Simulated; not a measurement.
## Pt-slab (2×2) on MoSe2 (√3×√3), started at parallel, shifted by (2/3,1/3) (MoSe2 trigonal-prismatic (1H); layers strained to one cell); the local minimum reached from a spacing of 2.9 Å, and another start can end elsewhere

The numbers are results of PBE+D3(BJ) (plane waves to 420 eV, PAW), not measurements. No spin–orbit coupling; the runs are not spin-polarised. Its k-point mesh 9×9×1, Fermi–Dirac width 0.05 eV. A dipole correction is on.

* **gap between facing atomic planes**: 2.42 Å
* **step of the vacuum level across the stack (top less bottom)**: +1.04 eV
* **in-plane strain of Pt-slab against the same thin slab relaxed alone**: +5.0 %
* **interaction energy of the frozen layers**: -95.4 meV/Å²
* **interaction energy without the D3 term at this geometry**: -20.2 meV/Å²
* **work functions of the lower and upper faces**: 4.57 and 5.61 eV
* **estimate of the barrier from a rigid shift of the sheet's edges**: withheld, since binding this strong or this close can mix the sheet's bands with the metal's
* **work function of the free Pt-slab face**: 5.62 eV
* **electron barrier by the Schottky–Mott rule, from the layers frozen as in the stack**: 1.92 eV

```xyz
25
Lattice="5.6851 0.0000 0.0000 -2.8425 4.9234 0.0000 0.0000 0.0000 31.0470" Properties=species:S:1:pos:R:3 pbc="T T T"
Se    -0.9487     4.9256     9.3232
Se     1.8975     3.2822     9.3232
Se    -0.9489     1.6390     9.3232
Mo     0.9470     1.6422    10.9959
Mo     0.9469     4.9225    10.9959
Mo    -1.8939     3.2822    10.9959
Se    -0.9543     4.9361    12.6795
Se     1.9094     3.2819    12.6795
Se    -0.9551     1.6289    12.6795
Pt     1.4504     0.7694    15.1023
Pt     0.0000     3.2823    15.1728
Pt     4.2936     0.8714    15.1023
Pt     2.7836     3.2827    15.1023
Pt     1.4131     2.4271    17.3651
Pt     0.0341     4.9337    17.3651
Pt    -1.4472     2.4861    17.3651
Pt    -2.8425     4.9234    17.3663
Pt     2.8425     1.6411    19.5529
Pt     1.4213     4.1029    19.5521
Pt     0.0000     1.6411    19.5521
Pt    -1.4213     4.1029    19.5521
Pt     1.4213     0.8206    21.7960
Pt     0.0000     3.2823    21.7913
Pt     4.2638     0.8206    21.7960
Pt     2.8425     3.2823    21.7960
```
